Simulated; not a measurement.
# Input and output of a self-consistent single point for CsCl (Pm-3m, 2 atoms in the cell) (unnamed code)

Level of theory: PBE, PAW files (plane waves; the unnamed code).

This input was run:

Unnamed-code input:
```yaml
crystal:
  lattice:
    - [4.115937, 0.000000, 0.000000]
    - [0.000000, 4.115937, 0.000000]
    - [0.000000, 0.000000, 4.115937]
  atoms:
    - { symbol: Cs, position: [0.000000, 0.000000, 0.000000] }
    - { symbol: Cl, position: [0.500000, 0.500000, 0.500000] }
basis:
  ecutwfc: 420.0 eV
kpoints:
  mp_grid: { grid: [4, 4, 4] }
hamiltonian:
  xc: pbe
  pseudopotentials: { paw: { folder: ./paw }, kind: paw }
scf:
  occupations: { method: fermi_dirac, width: 0.01 eV }
output:
  forces: true
  eigenvalues: true
  stress: true
```

Log, with long lists cut:

```
WARN dft: RAYON_NUM_THREADS=1 ignored (pool sized by the plan → 1); use --threads N
Pseudopotentials: kind: paw
Pseudopotential: Cs, paw, valence charge 9
Pseudopotential: Cl, paw, valence charge 7
Crystal: 2 atoms, lattice volume = 69.728 Å³
Basis set: ecut = 420 eV, 1357 PW (Γ), exchange–correlation on 60×60×60 points (8 copies of the dense FFT grid, shifted against one another)
Bands: 12, of which v1, the nominal top of the filled ones, is band 8 counted from 1 (7 counted from 0)
Symmetry: 48 space group operations
Space group: Pm-3m (ITA 221), of the structure as read, at distance tolerance 4.1e-5 Å
k-points: 10 of 64
Initial density: superposition of atomic densities (chi_scale 0.1, normalization cell, long waves kept (reshape's long-wave potential 0.00 eV rms))
Initial wavefunctions: pseudopotential atomic-orbital guess
Eigensolver: davidson
Functional: x = pbe(κ = 0.804, μ = 0.2195149727645171), c = pbe(β = 0.06672455060314922)
SCF iter   1: F=—  HF=-6754.845061 eV  |F-HF|=—  |Δ(HF+E_count)|=         —  Δρ=3.67e-2  dr2=1.67e0  ethr=3.10e-3  ⟨swp⟩=7.0  Hψ=866  notcnv=0
all-band conjugate gradients solve this SCF's bands
preconditioner: auto → none
SCF iter   2: F=—  HF=-6754.289874 eV  |F-HF|=—  |Δ(HF+E_count)|=   5.55e-1  Δρ=1.13e-2  dr2=1.26e-1  ethr=3.10e-3  ⟨swp⟩=3.6  Hψ=358  notcnv=0
SCF iter   3: F=—  HF=-6754.256679 eV  |F-HF|=—  |Δ(HF+E_count)|=   3.32e-2  Δρ=3.91e-3  dr2=9.01e-3  ethr=7.89e-4  ⟨swp⟩=3.2  Hψ=285  notcnv=0
SCF iter   4: F=—  HF=-6754.260727 eV  |F-HF|=—  |Δ(HF+E_count)|=   4.05e-3  Δρ=8.39e-4  dr2=3.27e-4  ethr=5.63e-5  ⟨swp⟩=2.6  Hψ=276  notcnv=0
SCF iter   5: F=—  HF=-6754.261089 eV  |F-HF|=—  |Δ(HF+E_count)|=   3.62e-4  Δρ=9.31e-5  dr2=1.14e-5  ethr=2.04e-6  ⟨swp⟩=2.7  Hψ=229  notcnv=0
SCF iter   6: F=—  HF=-6754.261108 eV  |F-HF|=—  |Δ(HF+E_count)|=   1.89e-5  Δρ=1.76e-5  dr2=2.18e-7  ethr=7.10e-8  ⟨swp⟩=2.0  Hψ=190  notcnv=0
SCF iter   7: F=-6754.261108 eV  HF=-6754.261108 eV  |F-HF|=3.22e-9  |Δ(HF+E_count)|=   2.41e-8  Δρ=2.71e-6  dr2=5.03e-9  ethr=6.25e-10  ⟨swp⟩=6.6  Hψ=704  notcnv=0
SCF 1 converged in 7 iterations: F = -6754.261108 eV  dr2 = 5.03e-9
SCF converged after 7 iterations
Free energy (F): -6754.261108 eV
Harris-Foulkes:  -6754.261108 eV  (|F-HF|=3.22e-9)
Internal energy: -6754.261108 eV  (E = F + TS)
E sigma→0 (E₀):  -6754.261108 eV
Fermi energy:    5.730270 eV
--- Per-component energies (eV) ---
  E_band       = -53.045175
  E_kinetic    = 298.084168
  E_local      = -413.680394  (includes V_loc(G=0)·N_el)
  E_nonlocal   = 54.068196
  E_hartree    = 137.365435
  E_xc         = -288.548216
  E_vxc        = -256.115146  (∫ρ·V_xc dr)
  E_paw        = -5719.588483  (= ΣΔE_a)
  E_vpaw       = -10.133962  (= ΣTr[D̂ρ^β])
  E_aug_tail   = 0.000102  (compensation charges beyond the density's cutoff)
  E_ewald      = -821.961915
  E_smearing   = -0.000000  (= −TS)
  E_closure    = 0.000000  (closes the sum)
  Σ components = -6754.261108   (vs F -6754.261108, Δ=0.00e0)
--- Forces (eV/Å), atoms counted from 1 ---
  atom   1  Cs    -0.00000000    -0.00000000     0.00000000
  atom   2  Cl     0.00000000     0.00000000     0.00000000
  max |Σ_I F_I| component: 4.24e-30 eV/Å
--- Stress (GPa, compression-positive) ---
        1.105422      -0.000000       0.000000
       -0.000000       1.105422       0.000000
        0.000000      -0.000000       1.105422
  P = ⅓ Tr σ = 1.1054 GPa (11.054 kbar)
  The stress holds the Pulay correction. Without it, at fixed plane waves, as pw.x and ABINIT print it: P = 1.1040 GPa
--- Band table (eV; the first three rows and the last of 10) ---
  k-point 0: bands = ["-16.2793", "-9.1064", "-2.7638", "-2.7638", "-2.7638", "3.0771", "3.0771", "3.0771", "8.3725", "8.4753", "8.4753", "13.1242"]
  k-point 1: bands = ["-16.2377", "-9.1281", "-3.0506", "-2.6927", "-2.6927", "2.4252", "2.9616", "2.9616", "8.8734", "9.5166", "9.9507", "12.7390"]
  k-point 2: bands = ["-16.1952", "-9.1541", "-3.2976", "-2.6184", "-2.6184", "1.9042", "2.8396", "2.8396", "9.5043", "10.7216", "11.9998", "12.0586"]
  k-point 9: bands = ["-16.0568", "-8.9388", "-3.3021", "-3.3021", "-3.3021", "1.9747", "1.9747", "1.9747", "11.6050", "11.6050", "11.6050", "13.5531"]
```

The run converged in 7 iterations.

The starting cell comes from a database of computed structures (which also holds hypothetical and non-ambient phases and stackings), without a prior relaxation at this level. Its lattice was rescaled by a random factor within 2.5 % of one. The unnamed code's pressure includes its estimate of the finite-basis (Pulay) stress.
